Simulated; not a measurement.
## Element substitutions in Ga2O3

Start from Ga2O3 in the corundum structure (space group R-3c, No. 167; a = 5.058 Å, c = 13.624 Å (hexagonal axes)).

Each row replaces one element on all its sites; cell and atoms are relaxed.

Levels (PAW, earlier PAW set): PBE (420 eV, no spin-orbit coupling); r2SCAN (500 eV, without spin-orbit coupling).

The base cell above is that of PBE; each level relaxes its own structures.

| case | lattice parameter a, PBE | lattice parameter a, r2SCAN |
|---|---|---|
| Ga → Te | 6.481 Å | 6.439 Å |
| O → N | 5.259 Å | 5.206 Å |
| Ga → Al | 4.808 Å | 4.758 Å |

PBE lies above r2SCAN in every row, by 0.042 Å to 0.053 Å. They put the cases in the same order.

Te2O3 and Al2O3 were run without spin polarisation, Ga2N3 with it. Other magnetic states of Te2O3 and Ga2N3 were not ruled out. Stability against distortions was not tested. As relaxed here, Te2O3 and Ga2N3 are hypothetical phases, not in the database extracts checked. Te2O3 changed shape or symmetry markedly on relaxing and may have left the parent's structure type.
